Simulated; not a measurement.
Given:

Host crystal: monolayer 1H WS2, with a band gap (PBE, scalar-relativistic without spin-orbit coupling).

End structure of H2S on monolayer 1H WS2, one in a 3x3 cell, started at the site 'top S':

```
CELL_PARAMETERS angstrom
      9.56220     0.00000     0.00000
     -4.78110     8.28111     0.00000
      0.00000     0.00000    22.50000
ATOMIC_POSITIONS crystal
  W  0.11121 0.22227 0.49978
  W  0.11125 0.55563 0.49996
  W  0.11124 0.88914 0.49989
  W  0.44422 0.22209 0.49988
  W  0.44444 0.55556 0.50000
  W  0.44456 0.88885 0.49987
  W  0.77816 0.22240 0.49977
  W  0.77794 0.55559 0.49995
  W  0.77790 0.88896 0.49991
  S  0.22191 0.11123 0.56941
  S  0.22216 0.44427 0.56957
  S  0.22239 0.77806 0.56957
  S  0.55612 0.11126 0.56924
  S  0.55558 0.44425 0.56959
  S  0.55571 0.77789 0.56956
  S  0.88913 0.11127 0.56947
  S  0.88898 0.44437 0.56954
  S  0.88907 0.77794 0.56956
  S  0.22228 0.11113 0.43014
  S  0.22244 0.44471 0.43029
  S  0.22230 0.77783 0.43032
  S  0.55560 0.11114 0.43024
  S  0.55560 0.44449 0.43038
  S  0.55560 0.77766 0.43032
  S  0.88898 0.11104 0.43018
  S  0.88917 0.44474 0.43028
  S  0.88896 0.77777 0.43031
  S  0.38079 0.11729 0.72194
  H  0.48728 0.22923 0.68378
  H  0.36833 0.99581 0.68739
```

Model: 30-atom slab, 2x2x1 mesh, Fermi-Dirac 0.01 eV, dipole correction, 1 atoms held, the rest relaxed; no symmetry held; no spin, no spin-orbit, no U. At the end no host atom lies within bonding distance. In D3-corrected PBE it is, or lies within 0.03 eV of, the lowest of the starts that converged.

A negative adsorption energy means that the adsorbate is more stable on the surface than in its reference.

Problem. What change of the step from the bottom to the top vacuum level, against the clean slab does PBE with D3(BJ) dispersion give?

Solution. 0.34 eV

Problem. Estimate the adsorption energy against H2S(g) that PBE with D3(BJ) dispersion returns for this input.

Solution. -0.21 eV
